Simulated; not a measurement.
## One-dimensional Lu body, 1 atoms a period

These are PBE (plane waves to 420 eV, PAW) values and carry that method's errors. Mesh 1×1×96. No spin polarisation. One-dimensional cell, images about 11 Å apart. A hypothetical model. Only distortions within the start's symmetry and period were free. Pairing along the axis, which can open a gap, is among the distortions not tried. Buckling under compression is shut out by symmetry and the short period.

```
Item                                                                                                                 Value
--------------------------------------------------------------------  ----------------------------------------------------
period along the axis (1 atoms)                                                                                    3.091 Å
PBE gap                                                                                               none (under 0.01 eV)
crossings of the Fermi level between Γ and the zone edge (49 points)  3, each for both spins (ideal conductance 3 × 2e²/h)
work function (PBE)                                                                                                2.63 eV
axial stiffness dF/dε                                                                                               7.7 nN
```

```
CELL_PARAMETERS angstrom
     11.00000     0.00000     0.00000
      0.00000    11.00000     0.00000
      0.00000     0.00000     3.09133
ATOMIC_POSITIONS crystal
  Lu 0.50000 0.50000 0.00000
```
